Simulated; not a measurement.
Input:

```xyz
2
Lattice="4.9414 0.0000 0.0000 2.4707 4.2794 0.0000 2.4707 -1.4265 4.0695" Properties=species:S:1:pos:R:3 pbc="T T T"
Rb     0.0000     0.0000     0.0000
Br     2.4707     1.4265     2.0347
```

No spin polarisation.

Method: plane-wave PAW DFT at the PBE level (unnamed code 420 eV), no spin-orbit coupling. Γ-centred 8×8×8 mesh, Fermi–Dirac width 0.05 eV.

Question: Predict the band gap and electron mass.

Answer: The band gap is 4.20 eV and the electron mass comes out as 0.38 mₑ (at Γ).

The cells carry an imposed strain or load. Effective masses come from finite differences of ±0.01 Å⁻¹. No phonon test of stability was made. The cell was made from RbBr in the rock salt structure (space group Fm-3m, No. 225) by this change: biaxial strain −0.42 %, plane normal [111], relaxed out of plane.
